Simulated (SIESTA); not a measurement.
Input and output of a self-consistent single point for TiPbO₃ (P4mm, 5 atoms in the cell) (SIESTA).

Level of theory: GGA PBE+U, numerical atomic orbitals DZP, PseudoDojo PBE standard norm-conserving potentials (rewritten from UPF to PSML) in SIESTA 5.4.2.

```xyz
5
Lattice="3.8198 0.0000 0.0000 0.0000 3.8198 0.0000 0.0000 0.0000 4.2199" Properties=species:S:1:pos:R:3 pbc="T T T"
Ti     1.9099     1.9099     2.4581
Pb     0.0000     0.0000     0.5215
O      0.0000     1.9099     2.0853
O      1.9099     0.0000     2.0853
O      1.9099     1.9099     4.2021
```

Reference input (self-consistent single point, DFT, GGA PBE, numerical atomic orbitals DZP, PseudoDojo PBE standard norm-conserving potentials (rewritten from UPF to PSML)): XC.functional = GGA; XC.authors = PBE; potentials = PseudoDojo PBE standard; PAO.BasisSize = DZP; PAO.EnergyShift = 0.01 Ry; MeshCutoff = 400 Ry; kgrid.MonkhorstPack = 7 7 6; OccupationFunction = FD; ElectronicTemperature = 10 K; MaxSCFIterations = 150; SCF.Mixer.Method = Pulay; SCF.Mixer.Weight = 0.1. This run's input differs from it in these lines:

```diff
@@ -38,2 +38,11 @@
 ElectronicTemperature        10 K
+DFTU.ProjectorGenerationMethod 2
+DFTU.CutoffNorm              0.9
+DFTU.FirstIteration          true
+%block DFTU.proj
+  Ti 1
+  n=3 2
+  1.00 0.00
+  0.00 0.00
+%endblock DFTU.proj
```

The program printed (abridged):

```
        iscf     Eharris(eV)        E_KS(eV)     FreeEng(eV)     dDmax    Ef(eV) dHmax(eV)
   scf:    1    -4830.811937    -4856.078318    -4856.078318  1.771820 -2.946750 12.806734
   scf:    2    -4867.779712    -4862.365695    -4862.365695  0.063967 -4.150841  9.021668
   scf:    3    -4864.690061    -4867.562059    -4867.562059  0.159026 -4.814762  3.647568
hubbard_term: recalculating local occupations    2
hubbard_term: maximum change in local occup.    0.145779
hubbard_term: recalculating Hamiltonian
   scf:    4    -4867.834073    -4867.634697    -4867.634697  0.007611 -4.726482  3.058441
   [... lines left out ...]
hubbard_term: recalculating local occupations   10
hubbard_term: maximum change in local occup.    0.000442
   scf:   16    -4868.266172    -4868.266171    -4868.266171  0.000057 -4.343396  0.003541
hubbard_term: recalculating local occupations   11
hubbard_term: maximum change in local occup.    0.000518
   scf:   17    -4868.266127    -4868.266127    -4868.266127  0.000165 -4.339878  0.000264
hubbard_term: recalculating local occupations   12
hubbard_term: maximum change in local occup.    0.000515
   scf:   18    -4868.266129    -4868.266129    -4868.266129  0.000008 -4.340034  0.000163
SCF Convergence by DM+H criterion
max |DM_out - DM_in|         :     0.0000082133
max |H_out - H_in|      (eV) :     0.0001634125
DFT+U population converged by dTol_pop criteria:
max |pop(DFT+U)_i - pop(DFT+U)_j|:     0.0005148306
SCF cycle converged after 18 iterations

Using DM_out to compute the final energy and forces
hubbard_term: recalculating local occupations   13
hubbard_term: maximum change in local occup.    0.000515
hubbard_term: recalculating Hamiltonian and forces

siesta: E_KS(eV) =            -4868.2666

siesta: E_KS - E_eggbox =     -4868.2666

siesta: Atomic forces (eV/Ang):
     1    0.000000    0.000000   -0.360221
     2    0.000000   -0.000000   -0.519820
     3    0.000000   -0.000000   -0.064208
     4    0.000000   -0.000000   -0.064208
     5   -0.000000    0.000000    0.998448
   [... lines left out ...]
siesta: FreeEng =     -4868.266574
siesta: Cell volume =         61.571992 Ang**3
siesta:         126.38414192        102.15040242  kBar
   [... lines left out ...]
   5  6.408   1.703   0.058   1.629   1.458   1.629  -0.072   0.051  -0.072
              0.004   0.007   0.003   0.007   0.002

mulliken: Qtot =       44.000

Mulliken Atomic Populations:
Atom #   charge [q] valence [e]  Species
     1     1.069594   10.930406  Ti
     2     0.428133   13.571867  Pb
     3    -0.544887    6.544887  O
     4    -0.544887    6.544887  O
     5    -0.407953    6.407953  O
 Total     0.000000
```

The run converged in 18 iterations. Against the reference run the pressure goes from 11.60 to 12.64 GPa, the largest force goes from 0.772 to 0.998 eV/Å and the gap on the mesh goes from 1.728 to 1.874 eV.

The starting cell comes from a database of computed structures (which also holds hypothetical and non-ambient phases and stackings), without a prior relaxation at this level. Its lattice was rescaled by a random factor within 2.5 % of one. Spin-orbit coupling is off. Spin polarisation is off. The U value on Ti 3d (formally an empty shell here) is a test value. Values carry the incompleteness of an atom-centred basis. With a pressure of about 13 GPa the cell is away from its equilibrium volume at this level.

Cost on one core of a shared machine: roughly 70 s.
